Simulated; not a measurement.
The reference is LiCl in the rock salt structure (space group Fm-3m, No. 225; a = 5.1504 Å). Axes: x, y, z lie along the cube axes.

Method: plane-wave PAW DFT at the PBE level (unnamed code 420 eV), no spin-orbit coupling.

Before the change:

```
Item       Result
--------  -------
Band gap  6.26 eV
```

Perturbation: biaxial strain +3.00 %, plane normal [001], relaxed out of plane (Cartesian); in-plane vectors clamped, the third vector and the atoms free.

Question: How does this affect the energy relative to the base, valence-band top at Γ and band gap?

Answer: The energy goes up by 4.6 meV/atom; the valence-band top at Γ (three highest levels, from the VBM) amounts to 0.00, 0.00, -0.16 eV; the band gap drops by 0.24 eV (6.26 eV → 6.02 eV).

Whether these cells are dynamically stable was not tested.
